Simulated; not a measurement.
Here is the system:

```
CELL_PARAMETERS angstrom
      3.94989     0.00000     0.00000
      0.00000     3.94989     0.00000
      0.00000     0.00000     3.94989
ATOMIC_POSITIONS crystal
  Nb 0.00000 0.00000 0.00000
  Ag 0.50000 0.50000 0.50000
  O  0.50000 0.00000 0.00000
  O  0.00000 0.50000 0.00000
  O  0.00000 0.00000 0.50000
```

Computed with PBEsol, rigid bands (plane waves, PAW, scalar-relativistic). Cell: cell and atoms relaxed with PBEsol.

### Question
Predict the electron conductivity mass (n e² τ/σ) at 300 K, by direction if it differs.

### Answer
0.40 mₑ.

### Question
And the band gap?

### Answer
1.40 eV at this level; semilocal functionals usually fall short of the measured gap.

Rigid bands, one relaxation time for all states, no polarons. Spin-orbit coupling is left out; it would split the threefold Nb 4d (t2g) states at the bottom of the conduction band, which changes the electron mass and lowers the gap somewhat.

The cell is the ideal cubic perovskite AgNbO3 (Pm-3m), the high-temperature phase, held in its symmetry. At room temperature the real crystal is distorted, with tilted octahedra, so its gap and masses can differ; the 300 K here sets only the carriers' distribution.
